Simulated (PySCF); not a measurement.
PySCF 2.14.0, PBE0/def2-svp: Al2(mu-Br)2(Cl)4 ([Cl][Al]([Cl])[Br].[Cl][Al]([Cl])[Br]), 8 atoms. The geometry is a generated start, not checked to be a minimum at this level.

```json
{
 "task": "energy",
 "method": "pbe0",
 "basis": "def2-svp",
 "two_electron_scheme": "exact four-centre integrals",
 "mol.max_memory": "1000 MB",
 "mf.init_guess": "minao (default)",
 "mf.DIIS": "CDIIS (default)",
 "mf.diis_space": "8 (default)",
 "mf.conv_tol": "1e-09 (default)",
 "mf.grids.level": "3 (default)",
 "basis_functions": "172",
 "grid_points": "154728"
}
```

Hardware: Arm Neoverse V2, 96 cores on 1 socket, no SMT, 1 L3 cache group; 94 cores' worth of CPU time may be used.

Each time is the median wall time of two to five repeats, run one at a time on the otherwise empty machine; start-up is included. Unless noted, each process is bound to its own block of adjacent cores. The times hold for this build (PyPI wheel: OpenMP (GNU), a bundled serial OpenBLAS 0.3.3 under its C layer, NumPy's threaded OpenBLAS held to generic ARMv8 kernels, libcint, Libxc). Scratch files lie in a memory file system.

Measured:

```tsv
cores	layout	wall time
2	2 threads, 1 BLAS thread	30 s
4	4 threads, 1 BLAS thread	16 s
16	16 threads, 1 BLAS thread	11 s
32	32 threads, 1 BLAS thread	10 s
48	48 threads, 1 BLAS thread	9.9 s
```

Task: Fit T(p) = s + w/p to these times and predict the runs with 8 threads, 1 BLAS thread and with 64 threads, 1 BLAS thread. How well does the fit hold?

Result: A fit of relative deviations gives s = 8.8 s and w = 36 core-seconds; it misses the rows shown by at most 12 %.

```
cores                     layout    fit  measured  measured against fit
-----  -------------------------  -----  --------  --------------------
8       8 threads, 1 BLAS thread   13 s      13 s                  -2 %
64     64 threads, 1 BLAS thread  9.4 s     9.8 s                  +5 %
```

Efficiency, counted from 2 cores, stays above one half up to 8 cores and is 35 % at 16. The time no longer falls beyond 32 cores (10 s; the least measured is 9.8 s on 64, level within 8 % or the scatter of repeats). The share that grows most is that of J and K builds: from 49 % of the time on 2 cores to 78 % on 88. The largest part on 88 cores, J and K builds, takes 15 s on 2 and 7.7 s there.
